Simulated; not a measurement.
Start from Be2C (space group Fm-3m, No. 225; a = 4.3100 Å). Axes: x, y, z lie along the cube axes.

Method: PBEsol, without spin-orbit coupling, earlier PAW set.

Modification: the cell is scaled by 1.0101 in all directions; the atoms relax in the strained cell.

Question: Predict the stress tensor and what it implies for the stiffness.

Answer: Stress of the strained cell less that of the base (GPa, compression positive):
```
  -5.89    0.00    0.00
   0.00   -5.89    0.00
   0.00    0.00   -5.89
```

Then B = −ΔP/(ΔV/V₀) with ΔV/V₀ = 0.0306 gives secant stiffness values (nonlinear terms included at this strain): B ≈ 192 GPa.

Stability against distortions was not tested.
